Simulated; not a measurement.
**Pd, element substitutions**

The reference is Pd in the fcc (Cu type) structure (space group Fm-3m, No. 225; a = 3.8752 Å).

Each row replaces one element on all its sites; cell and atoms are relaxed.

Calculations: unnamed code, PBEsol, PAW, cutoff 420 eV, no SOC.

```csv
variant,shortest interatomic distance,density
base,2.740 Å,12.15 g/cm³
Pd → Cd,3.094 Å,8.91 g/cm³
Pd → Pb,3.487 Å,11.48 g/cm³
Pd → Rh,2.673 Å,12.66 g/cm³
```

Whether these cells are dynamically stable was not tested. For Cd in this form, whether it has been made was not checked. The final runs are not spin-polarised. This is not the structure that Cd has at room temperature and ambient pressure.
